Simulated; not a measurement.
Cost and result by functional for the surface energy of the (100) surface of C54 TiSi2 (a is here the short axis of the orthorhombic cell, and the surface normal lies along it) in its 1x1 cell (cut with top plane 2 Si + Ti, bottom plane 2 Si + Ti), outermost plane spacing 1.20 Å in the ideal cut, in the program (plane waves, PAW). Single points on the PBE structure, on one kind of machine; costs are rough ratios of the slab run's core time (references not counted) to the cheapest single point. r2SCAN's cost holds its higher cutoff (500 against 420 eV). Differences are taken against r2SCAN for comparison alone: no measured value is at hand, so the table doesn't rank accuracy.

Slab: 27 atoms, Si18Ti9, 9.6 Å thick at the start (thin: gaps and levels are the slab's own); k 7x7x1, smearing 0.1 eV, dipole-corrected; all atoms relaxed; start symmetry kept, larger cells not searched; no spin, no spin-orbit, no U. These notes are the PBE run's.

```csv
functional,relative cost,surface energy (J/m²),less r2SCAN (J/m²)
PBEsol,1,2.32,0.19
RPBE,1,1.91,-0.22
LDA,1,2.39,0.25
r2SCAN,2,2.14,0.00
PBE (the relaxed run's value),–,2.07,-0.07
```

The values span 0.47 J/m², while the single points' costs differ by a factor of roughly 2. Differences are of unrounded values.

The program is a code for electronic structure.
